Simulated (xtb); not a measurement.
xtb 6.7.1, GFN2-xTB: Cd(Cl)(nacnac)(dme) (CC1=CC(C)=[N](C)->[Cd]2([Cl])([N]1C)<-[O](C)CC[O]->2C), 40 atoms. The geometry is a generated start, not checked to be a minimum at this level.

```yaml
method: GFN2-xTB
"--acc": 1 (default)
"--etemp (K)": 300 (default)
detailed input (--input): "none: ANC optimiser, Lindh (1995) Hessian, microcycle=20, maxdispl=1.0, hlow=0.01 (default)"
basis_functions: 97
valence_electrons: 98
```

Charge 0 and multiplicity 1 are set for this test and not shown to be the ground state.

The structure is relaxed from this start with --opt LEVEL for the levels crude, sloppy, loose, lax, normal, tight, vtight, extreme, once each. Up to the end of the extreme run atoms move by at most 0.46 Å along an axis.

Q: What is the loosest level that ends within 1 meV of the extreme run, and how many cycles does it take?

A: tight: 44 cycles against 68, ending 0.39 meV above.

```
level    cycles  energy above the extreme run (meV)  gradient norm (eV/Å)
-------  ------  ----------------------------------  --------------------
crude         1                                 9.0                  0.12
sloppy        1                                 9.0                  0.12
loose         1                                 9.0                  0.12
lax           1                                 9.0                  0.12
normal       11                                 4.9                 0.017
tight        44                                0.39                0.0054
vtight       68                          under 0.01                0.0043
extreme      68                                   —                0.0043
```
